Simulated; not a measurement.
Take Li in the bcc (W type) structure (space group Im-3m, No. 229; a = 3.4352 Å; relaxed with 0.1 eV smearing) as the base. Axes: x, y, z lie along the cube axes.

Level of theory: PBE (PAW; 420 eV plane waves; no spin-orbit coupling).

One thing is altered: uniaxial strain ε_zz = −3.00 %, all other strain components held at zero; the atoms relax in the strained cell.

**Question.** How does this affect the energy relative to the base and stress?

**Answer.** The energy grows by 0.9 meV/atom; the stress (xx, yy, zz, yz, xz, xy; compression positive) is (0.4, 0.4, 0.5, 0.0, 0.0, 0.0) GPa.

Whether these cells are dynamically stable was not tested.
